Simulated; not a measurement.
Take HfC in the rock salt structure (space group Fm-3m, No. 225; a = 4.651 Å; relaxed with 0.1 eV smearing) as the base. Axes: x, y, z lie along the cube axes.

The values are results of PBE, scalar-relativistic without spin-orbit coupling, not measurements.

Base values:

| Property | Result |
|---|---|
| Pressure | 0.0 GPa |

Perturbation: the cell is compressed by 2.00 % along z with no lateral relaxation; the atoms relax in the strained cell.

**Question.** What happens to the energy relative to the base?

**Answer.** The energy grows by 8.4 meV/atom.

**Question.** How does this affect the pressure?

**Answer.** The pressure (mean of the normal stresses, compression positive) goes from zero to 5.1 GPa.

No phonon test of stability was made. The final runs are not spin-polarised.
